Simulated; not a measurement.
Defect: Br vacancy in CaBr2 (Pnnm), charge state +1. These are PBE, PAW (plane waves to 420 eV) values and carry that method's errors.

Settings: 48 host sites, the relaxed PBE lattice, the Γ point alone, smearing 0.01 eV, spin-restricted, no image-charge correction. Static, classical nuclei. The charge state is imposed; whether it is stable for some Fermi level was not computed. Forms of the defect that were not tried may lie lower.

One image of a converged migration path:

```
CELL_PARAMETERS angstrom
     13.41459     0.00000     0.00000
      0.00000    13.92358     0.00000
      0.00000     0.00000     8.78043
ATOMIC_POSITIONS crystal
  Ca 0.99167 0.98889 0.00067
  Ca 0.99627 0.99589 0.50097
  Ca 0.00314 0.49762 0.00072
  Ca 0.99414 0.50672 0.50066
  Ca 0.49498 0.00448 0.00048
  Ca 0.50444 0.99607 0.50053
  Ca 0.51096 0.51822 0.00054
  Ca 0.50322 0.50882 0.50031
  Ca 0.24964 0.25202 0.29042
  Ca 0.25239 0.25503 0.71121
  Ca 0.24884 0.75172 0.25046
  Ca 0.24853 0.75107 0.75076
  Ca 0.74970 0.25126 0.24966
  Ca 0.74908 0.25071 0.75157
  Ca 0.75008 0.75198 0.25230
  Ca 0.75052 0.75245 0.74901
  Br 0.11959 0.17079 0.50403
  Br 0.13693 0.66563 0.00107
  Br 0.13145 0.67345 0.50019
  Br 0.63124 0.17096 0.00122
  Br 0.64384 0.16071 0.50011
  Br 0.63292 0.67933 0.00019
  Br 0.63578 0.67018 0.50105
  Br 0.20852 0.21877 0.99992
  Br 0.38330 0.33318 0.49726
  Br 0.36114 0.83667 0.00021
  Br 0.36686 0.82878 0.50108
  Br 0.86613 0.33232 0.99996
  Br 0.85467 0.34213 0.50118
  Br 0.86704 0.82653 0.00109
  Br 0.86338 0.83363 0.50022
  Br 0.38679 0.08668 0.26121
  Br 0.38798 0.08833 0.73971
  Br 0.38095 0.57761 0.24556
  Br 0.38046 0.57671 0.75539
  Br 0.89350 0.08882 0.24586
  Br 0.89164 0.08716 0.75563
  Br 0.88357 0.58442 0.24443
  Br 0.88367 0.58461 0.75698
  Br 0.11394 0.41783 0.26162
  Br 0.11521 0.41953 0.73990
  Br 0.11756 0.92452 0.24756
  Br 0.11707 0.92365 0.75393
  Br 0.60611 0.41543 0.24483
  Br 0.60420 0.41389 0.75612
  Br 0.61453 0.91785 0.24419
  Br 0.61460 0.91809 0.75691
```
Cell charge +1.

Question: Which atoms (counted from 1) feel the largest forces?

Answer: 
```
atom  element     Fx     Fy  Fz (eV/Å)
----  -------  -----  -----  ---------
24         Br  -0.36  -0.29       0.00
1          Ca   0.04   0.05       0.00
10         Ca   0.02   0.02       0.03
17         Br   0.04   0.02       0.00
9          Ca   0.02   0.02      -0.03
```
